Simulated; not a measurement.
Terminations of the (0001) surface of hcp Ti, measured from the surface 'clean 1x1'. Atoms come from or go to: Ag: fcc Ag, Al: fcc Al, Au: fcc Au, Cr: bcc Cr, antiferromagnetic, Ga: alpha gallium, Ge: germanium, Hf: hcp Hf, In: tetragonal indium, S: ⅛ S8(g), Ta: bcc Ta, Ti: hcp Ti, V: bcc V. ΔE is the energy of forming the row's surface from that one (negative: more stable at these reservoirs); the vacuum level's shift is aligned on the shared bottom. No zero-point or thermal terms. These are constructed structures in small cells; real faces may alloy, dewet or reconstruct in larger ones, and not all known structures of the face are among them. Slabs of about 12 Å with all that they carry, Fermi-Dirac smearing of 0.1 eV. Bottom of the slabs: a bare face, its two planes held. Relaxed from the named starts with such symmetry as they have, on meshes of like density; energies extrapolated to zero smearing; no spin-orbit coupling, no U. Spin-polarised runs, if any, are marked in brackets, and their order is one that fits the cell; the others, and the clean surface, ran without spin. In the spin-polarised rows the bare bottom face is therefore not in quite the same state as in the clean slab: their work functions and vacuum shifts don't match as in the other rows, and their ΔE holds a part from spin in the titanium as well. A dash marks a value that is undefined for that row (no clear gap, or no work function of a gapped slab) or was not read reliably on its mesh.

These are PBE (plane waves to 420 eV, PAW) values and carry that method's errors.

```
surface                                                                              atoms added per 1x1  ΔE per 1x1 (eV)  shift of the vacuum level (eV)  work function (eV)
----------------------------------------------------------------------------------  --------------------  ---------------  ------------------------------  ------------------
a pseudomorphic layer of Cr in the host's stacking [spin, 2.3 μB a cell]                           +1 Cr       (withheld)                           -0.66                3.60
a pseudomorphic layer of Hf in the host's stacking                                                 +1 Hf             0.15                            0.21                4.60
a layer of Ge in place of the second plane                                                  +1 Ge, -1 Ti            -0.69                            0.12                4.51
(√3x√3)R30° surface alloy, Ag on one Ti site of the top plane                       +0.333 Ag, -0.333 Ti            -0.11                           -0.24                4.15
a pseudomorphic layer of Au in the other hollow                                                    +1 Au            -0.92                           -0.30                4.08
a pseudomorphic layer of V in the host's stacking [spin, 2.6 μB a cell]                             +1 V       (withheld)                           -0.43                3.83
a layer of Ta in place of the second plane                                                  +1 Ta, -1 Ti       (withheld)                           -0.06                4.33
(√3x√3)R30° layer of S, one a cell, on the site that continues the host's stacking              +0.333 S            -1.13                            0.30                4.69
a layer of Ga in place of the second plane                                                  +1 Ga, -1 Ti       (withheld)                           -0.05                4.34
a pseudomorphic layer of Al in the host's stacking                                                 +1 Al            -0.73                            0.07                4.45
one row in 2 of the top plane missing                                                            -0.5 Ti             0.24                           -1.07                3.32
a pseudomorphic layer of In in the host's stacking                                                 +1 In       (withheld)                           -0.30                4.08
```

Fill in the missing entries.


- a pseudomorphic layer of Cr in the host's stacking [spin, 2.3 μB a cell], ΔE per 1x1 (eV): 0.70
- a pseudomorphic layer of V in the host's stacking [spin, 2.6 μB a cell], ΔE per 1x1 (eV): 0.54
- a layer of Ta in place of the second plane, ΔE per 1x1 (eV): 0.30
- a layer of Ga in place of the second plane, ΔE per 1x1 (eV): -0.48
- a pseudomorphic layer of In in the host's stacking, ΔE per 1x1 (eV): -0.62
